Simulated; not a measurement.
A periodic model of amorphous Sb$_{24}$O$_{36}$: The frame is taken from the quench, at a set temperature of 300 K (mean kinetic temperature of the stretch 303 K), run with the CHGNet potential and a short-range wall. O atoms were pushed apart under 1.9 Å during the dynamics, to hinder bonds among them. The volume is set by the preparation, not predicted. It is a model cell: composition and starting density were chosen by hand, and all elements were melted together. The stretch lasted under a few ps.

```
CELL_PARAMETERS angstrom
     10.10362     0.00000     0.00000
      0.00000    10.10362     0.00000
      0.00000     0.00000    10.10362
ATOMIC_POSITIONS crystal
  Sb 0.99399 0.77629 0.62536
  Sb 0.02113 0.99553 0.32473
  Sb 0.82164 0.53009 0.36349
  Sb 0.37340 0.71295 0.89335
  Sb 0.65531 0.44394 0.93570
  Sb 0.33417 0.24285 0.26042
  Sb 0.41368 0.90875 0.24970
  Sb 0.63466 0.34294 0.58365
  Sb 0.18603 0.48945 0.43648
  Sb 0.19290 0.02481 0.97398
  Sb 0.65733 0.21294 0.21127
  Sb 0.66227 0.68290 0.64107
  Sb 0.04549 0.48308 0.82963
  Sb 0.68311 0.97706 0.44323
  Sb 0.33312 0.10302 0.58613
  Sb 0.86802 0.05349 0.85569
  Sb 0.97916 0.23633 0.59681
  Sb 0.01794 0.35107 0.11587
  Sb 0.55865 0.99501 0.86948
  Sb 0.34254 0.75194 0.56889
  Sb 0.51106 0.56759 0.23870
  Sb 0.36923 0.32518 0.84073
  Sb 0.12165 0.68506 0.14438
  Sb 0.78811 0.80514 0.10764
  O  0.15329 0.44305 0.99742
  O  0.08856 0.17112 0.09192
  O  0.69774 0.64817 0.21708
  O  0.85772 0.38120 0.53742
  O  0.93558 0.68302 0.07121
  O  0.56267 0.80205 0.92478
  O  0.74281 0.92891 0.77125
  O  0.13628 0.87348 0.20169
  O  0.14251 0.64084 0.60877
  O  0.37062 0.00944 0.07877
  O  0.49935 0.04980 0.49877
  O  0.62727 0.46902 0.73433
  O  0.42063 0.65173 0.70794
  O  0.75884 0.14536 0.37013
  O  0.55095 0.77675 0.50494
  O  0.42751 0.73320 0.16932
  O  0.40927 0.27526 0.65810
  O  0.84639 0.67950 0.52057
  O  0.51043 0.28782 0.33599
  O  0.71967 0.04814 0.98777
  O  0.82399 0.18213 0.71651
  O  0.07550 0.90081 0.49462
  O  0.24754 0.41478 0.24370
  O  0.50369 0.51176 0.03721
  O  0.10557 0.34779 0.70413
  O  0.91963 0.35844 0.93189
  O  0.73316 0.39292 0.22616
  O  0.61664 0.93989 0.25738
  O  0.86955 0.88743 0.27171
  O  0.10014 0.62892 0.32966
  O  0.55744 0.27089 0.88305
  O  0.27478 0.14733 0.82950
  O  0.29398 0.88665 0.82096
  O  0.65445 0.52833 0.48797
  O  0.25835 0.21824 0.44436
  O  0.34871 0.59362 0.44492
```

These are PBE-D3(BJ), scalar-relativistic without spin-orbit coupling (plane waves to 420 eV, PAW) values and carry that method's errors. Sampling: the zone centre alone; Fermi-Dirac width 0.02 eV; no spin polarisation.

### Question
What static pressure (without the ions' kinetic part) does the frame have on this sampling and cutoff?

### Answer
0.69 GPa

### Question
Predict the force on each atom.

### Answer

```
atom     Fx     Fy     Fz
----  -----  -----  -----
Sb1    0.55  -0.47  -0.71
Sb2    0.96  -0.92  -0.45
Sb3    0.31  -0.18  -0.26
Sb4    0.30   1.48   0.76
Sb5    0.96  -1.05   0.24
Sb6   -0.24  -0.60   0.38
Sb7   -0.36   0.23   0.18
Sb8    0.61  -0.41  -0.73
Sb9   -0.51  -0.06  -0.03
Sb10   1.12  -0.44  -0.84
Sb11  -0.11   0.55   0.87
Sb12   0.14  -0.16  -0.74
Sb13  -0.98  -0.04   1.38
Sb14  -0.66  -0.74   0.71
Sb15  -0.04  -0.26   0.28
Sb16  -0.59  -0.76   0.20
Sb17  -0.68   0.45  -0.52
Sb18   0.29  -0.01  -1.12
Sb19   1.32  -0.96  -0.09
Sb20  -0.77   1.12  -2.17
Sb21   0.18  -0.14  -0.50
Sb22  -0.75  -0.26   0.09
Sb23   0.61  -0.05  -0.14
Sb24  -1.33  -0.35   0.83
O25    0.01   0.16  -0.71
O26    0.07  -0.02   0.26
O27    0.47   0.74   0.40
O28    0.12  -0.43   0.36
O29    0.86  -0.47   0.17
O30   -1.42  -0.11  -0.36
O31   -0.41  -0.02  -0.54
O32   -0.17   1.24   0.48
O33   -0.39   0.73   0.17
O34    0.38  -0.18  -0.51
O35    0.89   0.15  -0.16
O36   -0.02   0.78   0.13
O37    1.03  -1.05   1.35
O38    0.03   0.63  -0.41
O39   -0.10  -0.22   0.37
O40   -0.41   0.23  -0.14
O41    0.65   0.24  -1.02
O42    0.56   1.13   1.02
O43    0.31   0.06  -0.30
O44    0.01   0.84   0.24
O45    0.25   0.88  -0.55
O46   -0.68   0.06  -0.14
O47   -0.05   0.44   0.65
O48   -0.45   0.03  -0.13
O49   -0.26  -0.41   0.08
O50    0.18  -0.07   0.28
O51    0.17  -0.28  -0.15
O52   -1.18   0.12  -0.30
O53   -0.13  -0.20   0.15
O54   -0.83   0.31  -0.41
O55    0.01   0.26   1.00
O56    0.00   0.41   1.69
O57    0.43  -1.46   0.47
O58   -0.59  -0.58  -0.21
O59   -0.30  -0.04  -0.99
O60    0.65   0.11   0.14
```
(forces in eV/Å)
